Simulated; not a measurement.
System: NiAs-type NiSb. Method: PBEsol (PAW).

Run with plane-wave cutoff 520 eV, 18×18×12 k mesh (along the axes of the cell as run), Fermi–Dirac smearing of 0.07 eV, no spin polarisation, scalar-relativistic PAW data made under PBE.

Computed at the level's own relaxed cell.

Hill averages of the elastic tensor: K = 129.7 GPa, G = 57.2 GPa. Volume 16.835 Å³/atom, mean atomic mass 90.227 u.

Work out the density, the sound velocities of a polycrystal and the elastic Debye temperature, and Pugh's ratio at this level.

ρ = 1.66054 × 90.227/16.835 = 8.900 g/cm³. v_l = √[(K + 4G/3)/ρ] = 4.811 km/s and v_t = √(G/ρ) = 2.535 km/s. The mean follows from 3/v_m³ = 1/v_l³ + 2/v_t³: v_m = 2.834 km/s. Θ_D = (ħ/k_B) v_m (6π²/V)^(1/3) = 76.38 K Å s/km × 2.834 × 1.5208 Å⁻¹ = 329 K, counting all atoms of the cell. K/G = 2.27, to be set beside Pugh's rough bound of 1.75 between brittle and ductile metals.
